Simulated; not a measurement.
Start from ZnF2 in the rutile structure (space group P4_2/mnm, No. 136; a = 4.801 Å, c = 3.175 Å). Axes: x, y, z lie along a, b, c of the conventional cell.

Method: PBE/PAW, spin-orbit coupling left out.

For the base:

Shortest interatomic distance: 2.067 Å
Electron mass: 0.41 mₑ along c, 0.45 mₑ across (at Γ)

The change: uniaxial strain ε_xx = −1.20 %, all other strain components held at zero; the atoms relax in the strained cell.

**Question.** What happens to the shortest interatomic distance?

**Answer.** The shortest interatomic distance decreases by 0.016 Å, from 2.067 Å to 2.051 Å.

**Question.** What does the calculation give for the largest internal atomic displacement after the change?

**Answer.** The largest internal atomic displacement comes out as 0.011 Å.

**Question.** Estimate the effect on the stress.

**Answer.** The stress (xx, yy, zz, yz, xz, xy; compression positive) comes out as (1.37, 1.00, 1.00, 0.00, 0.00, 0.00) GPa.

**Question.** What happens to the electron mass?

**Answer.** The electron mass goes from 0.41 mₑ along c, 0.45 mₑ across (at Γ) to 0.41 mₑ along z, 0.45 mₑ across (at Γ).

The levels and masses belong to the bands next to the band gap. Effective masses come from finite differences of ±0.01 Å⁻¹. No phonon test of stability was made.
